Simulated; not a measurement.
Starting structure for a constructed model of the (111) surface of fcc Pd, a layer of Ge in place of the second plane (bottom of the slab: a bare face, its two planes held).

```xyz
6
Lattice="2.7886 0.0000 0.0000 -1.3943 2.4150 0.0000 0.0000 0.0000 27.5000" Properties=species:S:1:pos:R:3 pbc="T T T"
Pd     0.0000     1.6100     8.1718
Pd     1.3943     0.8050    10.4487
Pd     0.0000     0.0000    12.7256
Pd     0.0000     1.6100    15.0024
Ge     1.3943     0.8050    17.1653
Pd     0.0000     0.0000    19.3282
```

Computed with PBE (plane waves to 420 eV, PAW).

Model: 6-atom slab, 11.2 Å thick at the start, 15x15x1 mesh, Fermi-Dirac 0.1 eV, dipole correction, 2 atoms held, the rest relaxed; held to the start's symmetry, so lower structures may exist; no spin, no spin-orbit, no U. Held atoms (counted from 1): 1, 2.

Problem. Which atoms move most when this structure relaxes, how far, and what energy is gained?

Solution. the energy falls by 0.070 eV. It is one candidate, not shown to be the stable structure of the face. Moves over a fifth of the largest (Å, atoms counted from 1):

| atom | Δx | Δy | Δz |
|---|---|---|---|
| Pd6 | 0.00 | 0.00 | -0.19 |
| Pd4 | 0.00 | 0.00 | 0.07 |
| Ge5 | 0.00 | 0.00 | -0.06 |

Path of the relaxation:

```
step  E − E_final (eV)  largest force component (eV/Å)
----  ----------------  ------------------------------
1                0.070                           0.650
2                0.007                           0.121
3                0.001                           0.048
4                0.000                           0.003
```
